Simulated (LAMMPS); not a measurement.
LAMMPS 22 Jul 2025, classical MD, Stillinger-Weber (Si.sw): Si, 1728 atoms.

```
Quantity                                                                                       Value
-----------------------------------------------  ---------------------------------------------------
task                                                                                         MD, nve
potential                                                                    Stillinger-Weber, Si.sw
copies of the repeat unit                                                                      6×6×6
shape (slab and sphere leave vacuum in the box)                                                 bulk
neighbor skin                                                                                    2 Å
neigh_modify                                                               every 1 delay 0 check yes
newton                                                                                  on (default)
atom_modify sort (bins of 2 Å where set)                                              1000 (default)
comm_style                                                                           brick (default)
box                                                                             32.6 × 32.6 × 32.6 Å
start                                            generated diamond lattice, warmed in an untimed run
```

All runs start from one configuration, warmed at this fixed volume for 1000 steps under a thermostat at 900 K. The run at the shortest step has a mean temperature of 874 K and a mean pressure of 1.0 GPa.

Each run covers about 2.0 ps at constant energy (mean temperature 874 K at the shortest step); σ is the standard deviation over the printed steps. One run each, on a shared machine, so no times are given.

Steps tried: 0.5 fs, 1 fs, 2 fs, 2.5 fs, 4 fs, 5 fs, 8 fs, 10 fs, 16 fs, 20 fs, 32 fs.

Task: Choose the longest time step that keeps σ(total energy)/σ(kinetic energy) under 2 %.

Result: 2.5 fs. The run fails or blows up at 16 fs, 20 fs, 32 fs.

```tsv
time step	σ(E total)/σ(E kinetic)	last minus first total energy (meV/atom)	mean temperature (K)
0.5 fs	0.00047	under 0.001	874
1 fs	0.0019	under 0.001	873
2 fs	0.0075	−0.0050	871
2.5 fs	0.012	−0.010	870
4 fs	0.031	−0.029	863
5 fs	0.051	+0.056	857
8 fs	0.16	+0.96	831
10 fs	0.29	+2.6	807
16 fs	stops: Lost atoms	—	—
20 fs	stops: Lost atoms	—	—
32 fs	stops: Lost atoms	—	—
```

The bar is a choice.
